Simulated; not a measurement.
Terminations of the (331) surface of germanium, measured from the surface 'H on every dangling bond'. Atoms come from or go to: Cl: ½ Cl2(g), H: ½ H2(g). ΔE is the energy of forming the row's surface from that one (negative: more stable at these reservoirs); the vacuum level's shift is aligned on the shared bottom. No zero-point or thermal terms. These are constructed structures in small cells; real faces may alloy, dewet or reconstruct in larger ones, and not all known structures of the face are among them. Slabs of about 12 Å with all that they carry, Fermi-Dirac smearing of 0.025 eV. Bottom of the slabs: built like the top, H on every dangling bond, free. Relaxed from the named starts with such symmetry as they have, on meshes of like density; energies extrapolated to zero smearing; no spin-orbit coupling, no U. Spin-polarised runs, if any, are marked in brackets, and their order is one that fits the cell; the others ran without spin. Where a second, spin-polarised start was run, the lower counts. A dash marks a value that is undefined for that row (no clear gap, or no work function of a gapped slab) or was not read reliably on its mesh.

All values below come from PBE (plane waves to 420 eV, PAW).

```
surface                                                                                 atoms added per 1x1  ΔE per 1x1 (eV)  slab gap (eV)  shift of the vacuum level (eV)  work function (eV)
--------------------------------------------------------------------------------------  -------------------  ---------------  -------------  ------------------------------  ------------------
H on every dangling bond                                                                               none             0.00           0.64                            0.00                   –
Cl on a one-bond Ge at depth 1.3 Å, H on the other 5 dangling bonds                         +0.5 Cl, -0.5 H            -0.76           0.64                            0.35                   –
Cl on every dangling bond                                                                       +3 Cl, -3 H            -3.92            ___                            1.75                   –
H on 5 of 6 dangling bonds, none on a one-bond Ge at depth 0.0 Å [spin, 1.0 μB a cell]               -0.5 H             0.37              –                            0.08                   –
H on 5 of 6 dangling bonds, none on a one-bond Ge at depth 0.3 Å [spin, 0.9 μB a cell]               -0.5 H             0.36              –                            0.10                4.53
no caps [spin start, no net moment]                                                                    -3 H             1.64              –                            0.22                4.89
H on 5 of 6 dangling bonds, none on a one-bond Ge at depth 1.3 Å [spin, 1.0 μB a cell]               -0.5 H             0.38              –                            0.05                   –
Cl on a one-bond Ge at depth 0.3 Å, H on the other 5 dangling bonds                         +0.5 Cl, -0.5 H            -0.75           0.64                            0.41                   –
Cl on a one-bond Ge at depth 0.0 Å, H on the other 5 dangling bonds                         +0.5 Cl, -0.5 H            -0.75           0.64                            0.62                   –
```

Q: What belongs in the gaps?

A: 
- Cl on every dangling bond, slab gap (eV): 0.53
